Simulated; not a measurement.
Band offset of BP/BAs (001) on BAs by the potential line-up, from a (001) superlattice of 6 double layers of BP and 6 of BAs (both in the zinc blende type), in-plane lattice that of BAs; the cell holds B12P6As6. The bulk values of BP are also for BP stretched in the plane to the lattice of BAs, with its height relaxed, so its gap isn't that of unstrained BP. Offsets are the edge of BAs less that of BP.

Values marked by level come from PBE (plane waves to 420 eV, PAW); HSE06 (plane waves to 420 eV, PAW). Geometries and values that name no level are of the first. No spin–orbit coupling; PBE gaps are too small against experiment. Its k-point mesh 7×7×1, Fermi–Dirac width 0.01 eV. HSE06 ran on meshes of its own (6×6×5, 6×6×4); its edges and gaps are taken over the mesh and over extra points off it, mostly where PBE has its edges.

| quantity (eV) | BP | BAs |
|---|---|---|
| valence edge over the bulk's mean potential (HSE06) | 6.401 | 3.706 |
| conduction edge over the same (HSE06) | 7.304 | 5.547 |

In the superlattice the mean electrostatic potential energy in BAs lies +2.699 eV against that in BP (PBE).

Work out the offsets.

Valence: 3.706 − (6.401) + (+2.699) = 0.00 eV. Conduction: 5.547 − (7.304) + (+2.699) = +0.94 eV.
